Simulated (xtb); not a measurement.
xtb 6.7.1, GFN2-xTB: Co(SH)(acac)(dme) (CC1=CC(C)=[O]->[Co]2([SH])([O]1)<-[O](C)CC[O]->2C), charge 0, multiplicity 4, 33 atoms. The geometry is a generated start, not checked to be a minimum at this level.

| Item | Value |
|---|---|
| method | GFN2-xTB |
| --acc | 1 (default) |
| --etemp (K) | 300 (default) |
| detailed input (--input) | none: ANC optimiser, Lindh (1995) Hessian, microcycle=20, maxdispl=1.0, hlow=0.01 (default) |
| basis functions | 90 |
| valence electrons | 93 |

Charge 0 and multiplicity 4 are set for this test and not shown to be the ground state. GFN-xTB has no spin term: --uhf 3 sets the occupations alone.

The structure is relaxed from this start with --opt LEVEL for the levels crude, sloppy, loose, lax, normal, tight, vtight, extreme, once each. Up to the end of the extreme run atoms move by at most 2.6 Å along an axis.

Question: Choose the cheapest level whose final energy lies within 5 meV of that of extreme.

Answer: lax: 65 cycles against 122, ending 3.8 meV above.

```json
[
 {"level": "crude", "cycles": "1", "energy above the extreme run (meV)": "110", "gradient norm (eV/Å)": "0.19"},
 {"level": "sloppy", "cycles": "1", "energy above the extreme run (meV)": "110", "gradient norm (eV/Å)": "0.19"},
 {"level": "loose", "cycles": "1", "energy above the extreme run (meV)": "110", "gradient norm (eV/Å)": "0.19"},
 {"level": "lax", "cycles": "65", "energy above the extreme run (meV)": "3.8", "gradient norm (eV/Å)": "0.12"},
 {"level": "normal", "cycles": "75", "energy above the extreme run (meV)": "1.3", "gradient norm (eV/Å)": "0.037"},
 {"level": "tight", "cycles": "85", "energy above the extreme run (meV)": "0.49", "gradient norm (eV/Å)": "0.027"},
 {"level": "vtight", "cycles": "121", "energy above the extreme run (meV)": "under 0.01", "gradient norm (eV/Å)": "0.00096"},
 {"level": "extreme", "cycles": "122", "energy above the extreme run (meV)": "—", "gradient norm (eV/Å)": "0.00072"}
]
```
